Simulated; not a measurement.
The reference is a 12-atom supercell of IrO2 in the rutile structure (space group P4_2/mnm, No. 136; a = 4.488 Å, c = 3.161 Å) at its relaxed geometry.

Level of theory: DFT with r2SCAN, PAW potentials and a 500 eV plane-wave cutoff, no spin-orbit coupling.

Before the change:

| Quantity | Value |
|---|---|
| Pressure | 0.0 GPa |
| Mean distance from the defect site to its nearest host atoms | 1.96 Å |

It is then changed as follows: one Ir atom is replaced by Ru, atoms relaxed at fixed cell, starting from a slightly rattled geometry.

Tabulated Pauling electronegativity and covalent radius: Ir 2.20, 1.41 Å; Ru 2.20, 1.46 Å.

Estimate the effect on the pressure.

The pressure goes from zero to -1.8 GPa.

How does this affect the largest displacement of a host atom from its site in the perfect cell?

The largest displacement of a host atom from its site in the perfect cell comes out as 0.01 Å.

What does the calculation give for the mean distance from the defect site to its nearest host atoms after the change?

The mean distance from the defect site to its nearest host atoms hardly moves (1.96 Å against 1.95 Å).

The cell is small, so the values are those of an ordered compound at a high defect concentration; dilute-limit values will differ. No Hubbard U is applied, and correlation can decide whether such a compound is a metal. All final runs are without spin polarisation. The defect cell is not spin-polarised.
